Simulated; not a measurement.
An input (HSE06, PAW, cutoff 420 eV, scalar-relativistic without spin-orbit coupling):

Input:
```yaml
crystal:
  lattice:
    - [2.901047385, 0, 0]
    - [-1.4505236925, 2.512380733, 0]
    - [0, 0, 10.4663312562]
  atoms:
    - { symbol: Li, position: [0, 0, 0] }
    - { symbol: Li, position: [0, 0, 0.5] }
    - { symbol: Nb, position: [0.3333333333, 0.6666666667, 0.75] }
    - { symbol: Nb, position: [0.6666666667, 0.3333333333, 0.25] }
    - { symbol: O, position: [0.3333333333, 0.6666666667, 0.124223756] }
    - { symbol: O, position: [0.6666666667, 0.3333333333, 0.875776244] }
    - { symbol: O, position: [0.6666666667, 0.3333333333, 0.624223756] }
    - { symbol: O, position: [0.3333333333, 0.6666666667, 0.375776244] }
basis: { ecutwfc: 420, ecutrho_ratio: 4, xc_grid: 2, fft_grid_basis: typed }
kpoints: { mp_grid: { grid: [8, 8, 2] } }
hamiltonian:
  xc: hse06
  dispersion: none
  pseudopotentials: { kind: paw }
scf: { occupations: { method: fermi_dirac, width: 0.01 } }
output: { eigenvalues: true, eigenstates: { kpoints: [[0, 0, 0], [0, 0, 0.5], [0.333333, 0.333333, 0]] } }
```

Task: Which symmetry and how many k-points will the program report, and about how many plane waves at Γ?

Result: Space group P63/mmc (ITA 194) with 24 operations, k-points 20 of 128, and 1463 plane waves at Γ.

Single points use the geometry relaxed with PBEsol. Load acts through the strain it causes; cell and atoms are relaxed under it. No phonon test of stability was made. The cell was made from LiNbO$_{2}$ (space group P6_3/mmc, No. 194) by this change: pressure −2 GPa.
